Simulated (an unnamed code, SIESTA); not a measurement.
**Code comparison for a sheet of SnSe2 (3 atoms in the cell)**

Self-consistent single point.

```xyz
3
Lattice="3.8125 0.0000 0.0000 -1.9062 3.3017 0.0000 0.0000 0.0000 17.0997" Properties=species:S:1:pos:R:3 pbc="T T T"
Sn     0.0216    -0.0433     8.5740
Se    -0.0074     2.2298    10.0170
Se     1.8921     1.1153     7.0586
```

Shared settings, as the unnamed code writes them: kpoints.mp_grid.grid = 5 5 1; magnetization.spin_orbit = true; scf.occupations.method = gaussian; scf.occupations.width = 0.0073 Ry. Potentials and cutoffs stand in the table.

```csv
code,model,largest force (eV/Å),gap on the mesh (eV),cutoff
unnamed code,"PBE with spin-orbit coupling, default PAW files",1.760,1.233,default
SIESTA,"GGA PBE with spin-orbit coupling, numerical atomic orbitals DZP, PseudoDojo PBE fully relativistic norm-conserving potentials (rewritten from UPF to PSML)",2.418,1.304,grid 350 Ry
```

Size of the force on each atom (eV/Å): Sizes of forces hide their directions.

```tsv
code	Sn1	Se2	Se3
unnamed code	0.865	1.760	1.093
SIESTA	0.946	2.418	1.729
```

Gaps are read on the mesh.

The spread over the programs that give each value: largest force within 0.658 eV/Å; gap on the mesh within 0.071 eV.

SIESTA uses small atom-centred bases, whose incompleteness enters pressures, forces and empty levels differently from a plane-wave cutoff.

The starting cell was generated: these elements placed on a structure prototype, without a prior relaxation; it need not be a known phase or ordering of this composition. Its atoms were displaced at random.

Left out of this page: ABINIT (with a known weakness of the program).

Keys are those of the unnamed code.
